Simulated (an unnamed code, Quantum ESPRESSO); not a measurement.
A Quantum ESPRESSO input for a self-consistent single point of SnAu5 (R32, 6 atoms in the cell) (DFT, PBEsol, plane waves, GBRV 1.5 ultrasoft (PBESOL) pseudopotentials):

```fortran
&CONTROL
 calculation = 'scf'
 prefix = 'pwscf'
 outdir = './tmp'
 pseudo_dir = './'
 tprnfor = .true.
 tstress = .true.
/
&SYSTEM
 ibrav = 0
 nat = 6
 ntyp = 2
 ecutwfc = 40
 ecutrho = 320
 occupations = 'smearing'
 smearing = 'gauss'
 degauss = 0.0073499
/
&ELECTRONS
 conv_thr = 1.0d-10
 mixing_beta = 0.4
/
ATOMIC_SPECIES
Sn   118.7100  sn_pbesol_v1.4.uspp.F.UPF
Au   196.9666  au_pbesol_v1.uspp.F.UPF
ATOMIC_POSITIONS {bohr}
Sn    0.0000000000    0.0000000000    0.0000000000
Au    0.0000000000    0.0000000000   18.4810263396
Au    0.0000000000    0.0000000000    9.0965444614
Au    1.5711058692   -2.7212351895   13.7887854005
Au    1.5711058692    2.7212351895   13.7887854005
Au   -3.1422117384    0.0000000000   13.7887854005
K_POINTS {automatic}
5 5 5  0 0 0
CELL_PARAMETERS {angstrom}
   2.5252279432     1.4579410328     4.8644740000
  -2.5252279432     1.4579410328     4.8644740000
   0.0000000000    -2.9158820656     4.8644740000
```

Translate this input to the unnamed code.

One input that does it (others would too):

Unnamed-code input:
```yaml
# SnAu5
crystal:
  lattice:
    - [2.525228, 1.457941, 4.864474]
    - [-2.525228, 1.457941, 4.864474]
    - [0.000000, -2.915882, 4.864474]
  atoms:
    - { symbol: Sn, position: [0.000000, 0.000000, 0.000000] }
    - { symbol: Au, position: [0.670147, 0.670147, 0.670147] }
    - { symbol: Au, position: [0.329853, 0.329853, 0.329853] }
    - { symbol: Au, position: [0.500000, 0.170765, 0.829235] }
    - { symbol: Au, position: [0.829235, 0.500000, 0.170765] }
    - { symbol: Au, position: [0.170765, 0.829235, 0.500000] }
basis:
  ecutwfc: 30.9 Ry
kpoints:
  mp_grid: { grid: [5, 5, 5] }
hamiltonian:
  xc: pbesol
  pseudopotentials: { paw: { folder: ./paw }, kind: paw }
scf:
  occupations: { method: gaussian, width: 0.0073 Ry }
output:
  forces: true
  eigenvalues: true
  stress: true
```

Basis settings and potentials, where a program has them, do not carry over. This input uses DFT, PBEsol, plane waves, PAW files made with PBE. The width in Ry is rounded to four decimals.

The starting cell comes from a database of computed structures (which also holds hypothetical and non-ambient phases and stackings), without a prior relaxation at this level. Its lattice was rescaled by a random factor within 2.5 % of one.
